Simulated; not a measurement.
Given:

```xyz
10
Lattice="5.2241 0.0000 0.0000 2.6120 4.5242 0.0000 2.6120 -1.5081 4.5380" Properties=species:S:1:pos:R:3 pbc="T T T"
Li     5.2241     3.0161     1.1345
Li     5.2241     0.0000     3.4035
Nb     0.0000     0.0000     0.0000
Nb     2.6120     1.5081     2.2690
O      8.8306     2.8017     3.4035
O      1.6176     0.2144     1.1345
O      6.2186     1.7225     3.4035
O      4.2296     1.2936     1.1345
O      3.2351     0.0000     3.4035
O      7.2130     3.0161     1.1345
```

No spin polarisation.

The values are results of r2SCAN, spin-orbit coupling left out, not measurements. k-mesh 8×8×8 (Γ-centred); smearing 0.05 eV (Fermi–Dirac).

**Question.** Estimate the space group.

**Answer.** R-3c (No. 167).

**Question.** Estimate the mean in-plane stress (compression positive).

**Answer.** -2.1 GPa.

**Question.** Estimate the gap character.

**Answer.** Indirect, Γ–S₀ (43 % along) → F.

The cells carry an imposed strain or load. No phonon test of stability was made. The cell was made from the paraelectric, high-temperature phase of LiNbO3 (space group R-3c, No. 167; the ground state is the polar R3c phase) by this change: biaxial strain +0.76 %, plane normal [001], relaxed out of plane.
